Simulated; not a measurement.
Consider a (110) superlattice of 2 layers of Ge and 8 of ZnSe (Ge in the diamond structure, ZnSe in zinc blende), in-plane lattice that of GaAs; the cell holds Ge4Zn8Se8; the substrate's cell, relaxed on its own mesh, departs from cubic by 0.1 %.

These are PBE (plane waves to 420 eV, PAW) values and carry that method's errors. Spin–orbit coupling is left out; PBE gaps are too small against experiment. Its k-point mesh 8×6×2, Fermi–Dirac width 0.01 eV.

Problem. Predict its period and gap.

Solution. The period is 20.35 Å. The shorter in-plane lattice vector is 4.064 Å. The strain of bulk Ge held on this lattice, in plane and along the normal is -0.24 and -0.34 %, then +0.22 % and the PBE gap of the superlattice over the mesh and listed points off it is 0.30 eV.
